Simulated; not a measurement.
End structure of a slab of composition InSe (8 atoms a cell, 13.2 Å from the lowest to the highest atom), a constructed model, named by its composition alone, at the in-plane lattice given:

```
CELL_PARAMETERS angstrom
      4.21753     0.00000     0.00000
     -2.10876     3.65249     0.00000
      0.00000     0.00000    32.00000
ATOMIC_POSITIONS crystal
  In 0.66667 0.33333 0.29812
  In 0.66667 0.33333 0.38582
  Se 0.33333 0.66667 0.26107
  Se 0.33333 0.66667 0.42259
  In 0.33333 0.66667 0.54738
  In 0.33333 0.66667 0.63510
  Se 0.00000 0.00000 0.51062
  Se 0.00000 0.00000 0.67213
```

Slab: 8 atoms; k 6x6x1, smearing 0.025 eV, dipole-corrected; all atoms relaxed; start symmetry kept, larger cells not searched; no spin, no spin-orbit, no U.

What highest filled level below the top vacuum level does PBE with D3(BJ) dispersion give?

5.57 eV

Estimate the gap of the slab on its k-mesh that PBE with D3(BJ) dispersion returns for this input.

0.43 eV
